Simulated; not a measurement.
# Effective masses and thermopower of GaAs under load (space group Imm2)

Consider the following.

```
CELL_PARAMETERS angstrom
      0.01587     2.84457     2.81562
      2.84457     0.01587     2.81562
      2.86044     2.86044     0.00000
ATOMIC_POSITIONS crystal
  Ga 0.00077 0.00077 0.99923
  As 0.24923 0.24923 0.25077
```

Computed with r2SCAN with spin-orbit coupling, rigid bands (plane waves, PAW). Condition of this run: uniaxial stress along [110] of -1.2 GPa (compression positive) (the target of the relaxation). Geometry: cell and atoms relaxed with PBEsol, then loaded as said.

```
Quantity                                                                   Value
--------------------------------------------  ----------------------------------
band gap                                                                 0.81 eV
electron conductivity mass (300 K, dilute)    0.057 (x), 0.057 (y), 0.056 (z) mₑ
hole conductivity mass (300 K, dilute)           0.38 (x), 0.38 (y), 0.35 (z) mₑ
effective density of states N_c (300 K)                              3.2e17 cm⁻³
effective density of states N_v (300 K)                              5.5e18 cm⁻³
density-of-states mass, electrons                                       0.054 mₑ
density-of-states mass, holes                                            0.36 mₑ
Seebeck coefficient, n-type 1e19 cm⁻³, 300 K                            -47 μV/K
Seebeck coefficient, p-type 1e19 cm⁻³, 300 K                            229 μV/K
```

Rigid bands; masses and Seebeck coefficients take one relaxation time τ for all states and one kind of carrier; polarons and phonon drag are left out. The masses come from the diagonal elements of the conductivity along the cubic axes, and under this load x and y are not principal axes. For holes the xy element is large and negative, so they are much heavier along [110] than at right angles to it in the xy plane, although the x and y values are equal; for electrons the xy element is small. Geometry: cell and atoms relaxed with PBEsol.
